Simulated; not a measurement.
MgS, carrier doping

The parent structure is MgS in the rock salt structure (space group Fm-3m, No. 225; a = 5.2297 Å).

Carriers are added at fixed cell with a uniform background; the Fermi–Dirac width is that of 300 K.

Levels (PAW): PBE (420 eV, scalar-relativistic without spin-orbit coupling); PBEsol (420 eV, no spin-orbit coupling).

The base cell above is that of PBE; each level relaxes its own structures.

```tsv
case	gap between the host's bands, PBE	gap between the host's bands, PBEsol
electrons 5.0×10^20 cm⁻³	2.76 eV	2.73 eV
electrons 1.0×10^21 cm⁻³	2.76 eV	2.73 eV
electrons 2.0×10^21 cm⁻³	2.75 eV	2.72 eV
electrons 3.0×10^21 cm⁻³	2.75 eV	2.72 eV
holes 5.0×10^20 cm⁻³	2.78 eV	2.74 eV
holes 1.0×10^21 cm⁻³	2.80 eV	2.76 eV
holes 2.0×10^21 cm⁻³	2.83 eV	2.80 eV
holes 3.0×10^21 cm⁻³	2.87 eV	2.84 eV
```

PBE lies above PBEsol in every row, by about 0.03 eV (rounding makes it 0.04 eV in some rows). They put the cases in the same order.

Charged cell with a jellium background: band edges are those of the host's band count, energies are not comparable with the neutral cell, and many-body gap narrowing is missing. No phonon test of stability was made. The base started in P3_121 and relaxed to Fm-3m at this level.
